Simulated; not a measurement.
Starting structure for H on the 1x1 (111) surface of fcc Cu, one in a 2x1 cell, started at the site 'bridge Cu-Cu (span 2.6 Å)'.

```
CELL_PARAMETERS angstrom
      5.13360     0.00000     0.00000
     -1.28340     2.22291     0.00000
      0.00000     0.00000    25.50000
ATOMIC_POSITIONS crystal
  Cu 0.16667 0.66667 0.37817
  Cu 0.66667 0.66667 0.37817
  Cu 0.33333 0.33333 0.45940
  Cu 0.83333 0.33333 0.45940
  Cu 0.00000 0.00000 0.54060
  Cu 0.50000 0.00000 0.54060
  Cu 0.16667 0.66667 0.62183
  Cu 0.66667 0.66667 0.62183
  H  0.16667 0.16667 0.66418
```

Level of theory: PBE (plane waves to 420 eV, PAW).

Set-up: 9 atoms, 6.2 Å thick at the start under the adsorbate (thin: gaps and levels are the slab's own); mesh 6x12x1; 0.1 eV smearing; dipole correction on; 4 atoms held, the rest relaxed; held to the start's symmetry, so lower structures may exist; no spin, no spin-orbit, no U, no dispersion correction. Held atoms (counted from 1): 1, 2, 3, 4.

Problem. Which atoms move most when this structure relaxes, how far, and what energy is gained?

Solution. the energy falls by 0.15 eV. At the end it is bonded to 3 Cu. In PBE it is, or lies within 0.03 eV of, the lowest of the starts that converged. Moves over a fifth of the largest (Å, atoms counted from 1):

| atom | Δx | Δy | Δz |
|---|---|---|---|
| H9 | 0.64 | 0.37 | -0.12 |

Path of the relaxation:

```
step  E − E_final (eV)  largest force component (eV/Å)
----  ----------------  ------------------------------
1                0.152                           0.488
3                0.134                           0.016
4                0.134                           0.016
6                0.123                           0.203
7                0.103                           0.412
9                0.011                           0.176
10               0.000                           0.012
12               0.000                           0.007
```
